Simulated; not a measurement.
Starting geometry of a relaxation of a model of amorphous Te₁₆Zn₄O₃₆, as a machine-learned potential (CHGNet) left it. It is a model cell: composition and starting density were chosen by hand, and all elements were melted together.

```xyz
56
Lattice="9.8460 0.0000 0.0000 0.0000 9.8460 0.0000 0.0000 0.0000 9.8460" Properties=species:S:1:pos:R:3 pbc="T T T"
Te     5.0570     0.4583     3.3839
Te     7.0791     6.9679     8.3865
Te     9.4161     5.0735     0.8602
Te     9.0977     2.7709     5.8043
Te     5.2698     5.8358     3.0138
Te     1.7972     4.9924     8.0826
Te     8.6224     8.8626     5.2505
Te     2.3355     7.1773     4.8730
Te     8.4846     0.7397     9.7538
Te     6.0379     3.8688     7.4743
Te     8.5678     5.2666     4.0857
Te     2.0915     1.2283     7.2737
Te     5.4743     0.3193     7.1959
Te     3.8866     7.4349     0.8495
Te     2.0365     1.0622     1.2950
Te     2.9347     3.2912     4.0319
Zn     8.2229     1.5228     2.7563
Zn     4.0018     6.7985     7.3808
Zn     0.3044     8.0155     8.0925
Zn     9.6448     8.3171     1.9800
O      8.7193     3.2274     3.9168
O      7.1967     5.2641     2.5617
O      3.7147     1.5703     4.3532
O      9.3365     6.9406     0.5621
O      0.4014     8.9016     6.2271
O      7.0456     8.9159     7.7408
O      5.9614     6.1998     7.0092
O      1.9327     6.9427     8.2399
O      5.3195     7.9146     2.0257
O      7.2512     4.5119     8.7528
O      6.2725     1.6921     2.7391
O      3.9184     1.7940     7.1038
O      8.9863     0.6922     4.4030
O      0.0073     4.5450     5.7227
O      4.5427     3.9415     3.1950
O      1.4930     9.3448     2.1952
O      3.6432     4.9599     8.3828
O      2.7350     5.5736     5.8251
O      8.1740     9.5697     1.5074
O      3.8989     0.7862     1.6313
O      9.2228     7.6539     3.8513
O      0.1576     5.2709     2.7484
O      4.7074     7.8599     9.0371
O      4.6474     5.6318     1.1710
O      1.6386     2.4782     8.5713
O      1.3397     2.1949     5.7441
O      3.1739     6.5566     3.2494
O      1.8251     2.5461     2.6211
O      9.2104     2.1143     1.0196
O      7.2182     3.7605     5.9482
O      8.6989     6.8312     7.4394
O      6.5048     1.8336     7.8634
O      3.7088     8.1070     5.8059
O      6.0637     0.4811     5.3989
O      0.2254     9.6697     9.2024
O      1.3742     4.8885     0.2452
```

These are PBE, scalar-relativistic without spin-orbit coupling (plane waves to 420 eV, PAW) values and carry that method's errors. Sampling: the zone centre alone; Fermi-Dirac width 0.02 eV; no spin polarisation. The cell may change its volume and shape.

Cut-offs for bonds: Te-Te 3.23 Å, Te-Zn 2.86 Å, Te-O 2.44 Å, Zn-Zn 2.68 Å, Zn-O 2.26 Å, O-O 1.58 Å. Two cations that share two anions don't count as bonded, nor two that share one unless they lie closer than Te-Te 2.95 Å, Te-Zn 2.78 Å, Zn-Zn 2.61 Å.

Problem. What does the relaxation do?

Solution. The energy falls by 51 meV/atom in 64 steps, and the largest force component goes from 0.58 to 0.021 eV/Å. The calculation finished and met its thresholds. The volume changes by +9.1 %, to 1041.6 Å³ (the energy change holds a step of up to some meV/atom where a fresh plane-wave basis is taken at the new cell). Stress components of up to 0.1 GPa stay. Mean coordination at one set of cut-offs (metal atoms count anions alone where O, N, F or Cl are present): Te 3.44 to 3.69, Zn 4.50 to 4.00, O 2.03 to 2.08. A later run seeded with moments lost them.

Problem. Which 6 atoms move most, and how (Å, apart from the cell's own change and a common shift)?

Solution. 
```csv
atom,dx,dy,dz
O32,-1.41,1.47,0.99
O45,-1.49,-0.30,-0.76
O48,0.93,-1.10,0.48
O23,-0.34,0.88,1.16
O50,-0.67,0.87,-0.52
O37,-0.32,1.06,0.46
```
